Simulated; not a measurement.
Cost and result by functional for the surface energy of the (11-20) surface of wurtzite BeO in its 1x1 cell (cut with top plane 2 Be + 2 O, bottom plane 2 Be + 2 O), outermost plane spacing 1.36 Å in the ideal cut, in the program (plane waves, PAW). Single points on the PBE structure, on one kind of machine; costs are rough ratios of the slab run's core time (references not counted) to the cheapest single point. r2SCAN's cost holds its higher cutoff (500 against 420 eV). Differences are taken against HSE06 for comparison alone: no measured value is at hand, so the table doesn't rank accuracy. HSE06 ran on a coarser k-mesh, which lowers its cost and may add a little to the differences; this wasn't tested.

Slab: 36 atoms, Be18O18, 10.8 Å thick at the start; k 6x6x1, smearing 0.025 eV, dipole-corrected; all atoms relaxed; held to the start's symmetry, so lower structures may exist; no spin, no spin-orbit, no U. These notes are the PBE run's.

```tsv
functional	relative cost	surface energy (J/m²)	less HSE06 (J/m²)
LDA	1	1.72	0.29
PBEsol	1	1.54	0.10
RPBE	1	1.13	-0.30
r2SCAN	2	1.58	0.14
HSE06	7	1.43	0.00
PBE (the relaxed run's value)	–	1.34	-0.10
```

The values span 0.59 J/m², while the single points' costs differ by a factor of roughly 7. Differences are of unrounded values.

The program is an electronic-structure code.
